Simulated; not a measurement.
The parent structure is MgSe in the rock salt structure (space group Fm-3m, No. 225; a = 5.508 Å). Axes: x, y, z lie along the cube axes.

Level of theory: PBE (PAW; 420 eV plane waves; spin-orbit coupling left out).

Before the change:

The smallest direct gap comes out as 2.40 eV and the electron mass is 0.48 mₑ along k, 0.24 mₑ across (at X). The valley order comes out as X along ⟨100⟩ 1.77 eV; Γ 2.40 eV.

Modification: the cell is stretched by 3.00 % along z with no lateral relaxation, atoms relaxed at fixed cell.

### Question
Estimate the effect on the hole mass, smallest direct gap, electron mass and valley order.

### Answer
The hole mass comes out as 0.15 mₑ along z, 0.87 mₑ across (at Γ); the smallest direct gap decreases by 0.27 eV, from 2.40 eV to 2.13 eV; the electron mass goes from 0.48 mₑ along k, 0.24 mₑ across (at X) to 0.46 mₑ along k, 0.24 mₑ across (at X); the valley order (the lowest conduction-band minima on the path, energy above the VBM, named in the base's zone) changes from X along ⟨100⟩ 1.77 eV; Γ 2.40 eV to X along [100] 1.60 eV; X along [001] 1.72 eV; Γ 2.13 eV.

The cells carry an imposed strain or load. Masses are band curvatures over ±0.01 Å⁻¹ around the edge. Along k means along the line from Γ to the band edge. No phonon test of stability was made.
